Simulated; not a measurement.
A (0001) superlattice of 5 layers of AlN and 9 of GaN (both in the wurtzite type), in-plane lattice that of AlN; the cell holds Al5N14Ga9. The layers are 12.5 Å (AlN) and 23.9 Å (GaN) thick, and the averaged potential energy of an electron has a slope of +6.3 MV/cm × e in AlN.

These are PBE (plane waves to 420 eV, PAW) values and carry that method's errors. No spin–orbit coupling. Its k-point mesh 9×9×1, Fermi–Dirac width 0.01 eV.

**Question.** What slope does periodicity ask of GaN, and what drop builds up across AlN?

**Answer.** The potential must return over a period, so the slope in GaN is −(+6.3) × 12.5 / 23.9 = -3.3 MV/cm × e if the steps at the two interfaces cancel; the supercell shows -3.1. The drop across AlN is 0.79 eV.
